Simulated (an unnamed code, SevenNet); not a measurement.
Ta2Si (I4/mcm, No. 140, 6 atoms in the cell; start mp-2783): properties by level of theory

```
level (code)           equilibrium lattice constant a (Å)  lattice parameter c (Å)
---------------------  ----------------------------------  -----------------------
SevenNet-l3i5                                       6.188                    5.098
PBE-D4 (unnamed code)                                     6.160                    5.054
r²SCAN-D4 (unnamed code)                                  6.159                    5.041
r²SCAN+rVV10 (unnamed code)                               6.155                    5.038
```

Caveats: the relaxation could not lower the start's symmetry, so the cell can be a saddle point above a distorted one (SevenNet-l3i5, PBE-D4, r²SCAN-D4, r²SCAN+rVV10). The unnamed code's density-functional and Hartree–Fock values are scalar-relativistic unless marked +SOC, with PAW data made under PBE.

The computed numbers hold no vibrational or temperature effects.

A start named mp-… is a Materials Project structure, which need not be a measured phase.

The unnamed code is a program for electronic structure.
